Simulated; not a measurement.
A 96-atom cell of Ca on the Zr site in polar orthorhombic ZrO2, charge −2, off equilibrium (a step of a relaxation). Calculation: PBE, PAW (plane waves to 420 eV). 2×2×2 shifted k-points, no spin polarisation. The relaxation began from host sites, with small random moves.

```
96
Lattice="10.648 0.000 0.000 0.000 10.196 0.000 0.000 0.000 10.256" Properties=species:S:1:pos:R:3 pbc="T T T"
Ca     0.172     1.346     1.299
Zr     2.471     1.377     3.869
Zr     2.800     3.725     1.310
Zr     5.134     3.746     3.886
O      0.783     0.299     3.316
O      1.329     2.841    -0.022
O      1.529     2.816     2.716
O      2.025     0.262     0.487
O      3.406     4.797     3.150
O      3.877     2.385     0.046
O      4.133     2.375     2.615
O      4.595     4.775     0.564
Zr     0.165     1.327     6.425
Zr     2.439     1.364     9.033
Zr     2.824     3.730     6.433
Zr     5.154     3.733     9.010
O      0.702     0.307     8.254
O      1.169     2.752     5.203
O      1.450     2.710     7.686
O      1.980     0.357     5.756
O      3.387     4.767     8.251
O      3.892     2.370     5.196
O      4.122     2.377     7.736
O      4.618     4.764     5.717
Zr     0.151     6.424     1.341
Zr     2.498     6.444     3.889
Zr     2.808     8.846     1.323
Zr     5.145     8.856     3.872
O      0.698     5.452     3.172
O      1.221     7.791     0.058
O      1.484     7.796     2.603
O      1.978     5.468     0.607
O      3.394     9.886     3.150
O      3.863     7.469     0.045
O      4.115     7.460     2.618
O      4.645     9.838     0.596
Zr     0.159     6.453     6.466
Zr     2.496     6.437     9.019
Zr     2.827     8.859     6.470
Zr     5.153     8.857     9.019
O      0.731     5.411     8.275
O      1.209     7.824     5.197
O      1.462     7.823     7.759
O      1.945     5.440     5.733
O      3.403     9.858     8.264
O      3.865     7.473     5.189
O      4.125     7.459     7.749
O      4.626     9.843     5.714
Zr     5.463     1.351     1.327
Zr     7.834     1.369     3.849
Zr     8.143     3.736     1.367
Zr    10.462     3.706     3.869
O      6.025     0.340     3.145
O      6.489     2.741     0.059
O      6.727     2.720     2.637
O      7.199     0.332     0.529
O      8.676     4.823     3.156
O      9.115     2.497    -0.008
O      9.355     2.436     2.698
O      9.895     4.789     0.595
Zr     5.487     1.348     6.452
Zr     7.836     1.354     9.074
Zr     8.142     3.730     6.461
Zr    10.488     3.708     9.019
O      6.046     0.340     8.274
O      6.537     2.715     5.157
O      6.772     2.729     7.744
O      7.266     0.336     5.706
O      8.731     4.765     8.276
O      9.187     2.363     5.191
O      9.483     2.378     7.697
O      9.919     4.763     5.726
Zr     5.469     6.454     1.322
Zr     7.805     6.476     3.904
Zr     8.197     8.846     1.315
Zr    10.498     8.847     3.888
O      6.042     5.435     3.146
O      6.516     7.813     0.049
O      6.779     7.816     2.600
O      7.261     5.409     0.589
O      8.649     9.794     3.177
O      9.165     7.385     0.066
O      9.418     7.460     2.625
O      9.880     9.750     0.531
Zr     5.484     6.463     6.461
Zr     7.824     6.445     9.021
Zr     8.148     8.855     6.470
Zr    10.471     8.848     9.072
O      6.047     5.426     8.269
O      6.508     7.834     5.187
O      6.775     7.814     7.751
O      7.258     5.420     5.723
O      8.722     9.888     8.239
O      9.194     7.485     5.183
O      9.435     7.458     7.739
O      9.925     9.829     5.722
```

### Question
Which atoms (counted from 1) feel the largest forces, and how much energy is released from this step to the end of the relaxation?

### Answer

```tsv
atom	Fx	Fy	Fz	size (eV/Å)
O56	0.72	-0.22	0.47	0.89
Zr62	-0.32	0.23	-0.75	0.85
Zr52	0.10	0.61	0.52	0.81
Zr14	0.67	0.03	-0.36	0.76
Zr75	-0.61	-0.44	-0.01	0.75
O81	0.36	0.59	-0.16	0.71
```
From this step on, relaxation lowers the energy by 0.42 eV.
